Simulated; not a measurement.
A geometry from early in the relaxation of a constructed model of the (110) surface of bcc Mo, a cell of two sites (a+b, b-a), one Mo adatom (bottom of the slab: a bare face, its two planes held).

```
CELL_PARAMETERS angstrom
      1.82490     2.58080     0.00000
     -3.64980     2.58080     0.00000
      0.00000     0.00000    30.00000
ATOMIC_POSITIONS crystal
  Mo 0.50000 0.00000 0.26737
  Mo 0.00000 0.50000 0.26737
  Mo 0.00000 0.00000 0.34187
  Mo 0.50000 0.50000 0.34187
  Mo 0.50000 0.00000 0.41636
  Mo 0.00000 0.50000 0.41649
  Mo 0.00000 0.00000 0.49111
  Mo 0.50000 0.50000 0.49107
  Mo 0.50000 0.00000 0.56623
  Mo 0.00000 0.50000 0.56644
  Mo 0.00000 0.00000 0.64236
  Mo 0.50000 0.50000 0.64148
  Mo 0.50000 0.00000 0.72613
```

Set-up: 13 atoms, 14.0 Å thick at the start with caps and adatoms (thin: gaps and levels are the slab's own); mesh 12x9x1; 0.1 eV smearing; dipole correction on; one frame; symmetry of the start imposed; no spin, no spin-orbit, no U.

Which of the free atoms feel forces over three tenths of the largest in PBE, and what are they? Held atoms (counted from 1): 1, 2, 3, 4.



| atom | Fx (eV/Å) | Fy | Fz |
|---|---|---|---|
| Mo13 | 0.00 | 0.00 | -3.26 |
| Mo11 | 0.00 | 0.00 | 1.45 |
